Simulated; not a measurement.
Consider HgSe in the zinc blende structure (space group F-43m, No. 216; a = 6.063 Å).

Computed with LDA, PAW, 420 eV (no spin-orbit coupling).

For the base:

| Property | Value |
|---|---|
| Pressure | 0.0 GPa |
| Band gap | zero |

It is then changed as follows: an isotropic linear strain of +0.50 %; the atoms relax in the strained cell.

Q: Predict the new energy relative to the base, pressure and band gap.

A: The energy grows by 1.1 meV/atom; the pressure goes from zero to -0.8 GPa; the band gap remains zero.

With Hg present, leaving out spin-orbit coupling can change the band edges. Stability against distortions was not tested. All final runs are without spin polarisation. Zinc blende HgSe is known as a semimetal with inverted bands: its highest filled and lowest empty levels belong to one degenerate level at Γ, which an isotropic strain doesn't split.
